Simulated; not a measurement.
Structures of equal composition on the (100) surface of silicon: 2 pairs of surface atoms bonded, Ge on all surface atoms, H on every dangling bond; 2 pairs of surface atoms bonded, Ge on all atoms bonded under the surface atoms, H on every dangling bond. The slabs share one bottom face, and each structure is named by its start. These are constructed structures in small cells; real faces may alloy, dewet or reconstruct in larger ones, and not all known structures of the face are among them. Slabs of 40 Si and Ge atoms in a 2x2 cell, the middle layers held fixed, Fermi-Dirac smearing of 0.025 eV. Bottom of the slabs: built like the top, H on every dangling bond, free. Relaxed from the named starts with such symmetry as they have, on meshes of like density; energies extrapolated to zero smearing; spin only where a row says so; no spin-orbit coupling, no U. Brackets mark spin-polarised runs, whose order is one that fits the cell. Where a second, spin-polarised start was run, the lower counts.

These are PBE (plane waves to 420 eV, PAW) values and carry that method's errors.

Task: Put the candidates in order of energy per 1x1 cell, lowest first, for PBE.

Result: 2 pairs of surface atoms bonded, Ge on all atoms bonded under the surface atoms, H on every dangling bond (0.000 eV, gap 0.95 eV on the mesh), 2 pairs of surface atoms bonded, Ge on all surface atoms, H on every dangling bond (0.085 eV, gap 0.95 eV on the mesh)
